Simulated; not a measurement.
I on the 1x1 (110) surface of bcc Ta, one in a 1x1 cell, energies for each (7.8 Å²). Energies are against ½ I2(g), without zero-point or thermal terms; each row is named by its start.

All values below come from PBE (plane waves to 420 eV, PAW).

Slab: 4 Ta atoms, 6.8 Å thick at the start under the adsorbate (thin: gaps and levels are the slab's own); k 10x10x1, smearing 0.1 eV, dipole-corrected; 2 atoms held, the rest relaxed; each run with such symmetry as its start has; no spin, no spin-orbit, no U, no dispersion correction.

A negative adsorption energy means that the adsorbate is more stable on the surface than in its reference. At this coverage neighbouring I atoms are only 2.9 Å apart and repel each other, so the energies are those of a crowded layer, not of a lone I atom on Ta. Starts that drift may end in the same place. Heights count from the host atoms within 0.3 Å of the top one.

```
starting site              E_ads (eV)  height (Å)  nearest host atom (Å)  bonded to  Δ work function (eV)  lateral drift (Å)
-------------------------  ----------  ----------  ---------------------  ---------  --------------------  -----------------
top Ta                           0.44        2.99                Ta 2.99         Ta                 -1.45                0.0
hollow Ta-Ta-Ta                  0.44        2.99                Ta 2.99         Ta                 -1.45                1.8
bridge Ta-Ta (span 2.9 Å)        0.52        2.67                Ta 3.03       2 Ta                 -1.89                0.0
bridge Ta-Ta (span 3.3 Å)        0.75        2.54                Ta 3.03       4 Ta                 -2.07                0.0
```
